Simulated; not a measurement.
# Smallest direct gap on the k points sampled of LiAlO2 (R-3m, No. 166, 4 atoms in the cell; start mp-8001; the layered α phase, of the α-NaFeO2 type) at several levels of theory

No measured value is used here.

Unless a cell is named, each level is at its own relaxed cell (LDA 7.73, PBEsol 8.04, r²SCAN 7.99 Å³/atom).

### Question
Put these levels in order of the smallest direct gap on the k points sampled that they give for LiAlO2 (R-3m, No. 166, 4 atoms in the cell; start mp-8001; the layered α phase), smallest first: LDA, PBEsol, r²SCAN.

### Answer
PBEsol (6.50 eV), LDA (7.00 eV), r²SCAN (7.61 eV)

At these levels the smallest gap is indirect and lower: LDA 6.85, PBEsol 6.38, r²SCAN 7.48 eV. Computed values are for a static lattice.  Each level is taken at its own relaxed cell. Cutoffs differ between the levels. The program's density-functional and Hartree–Fock values are scalar-relativistic unless marked +SOC, with PAW data made under PBE.
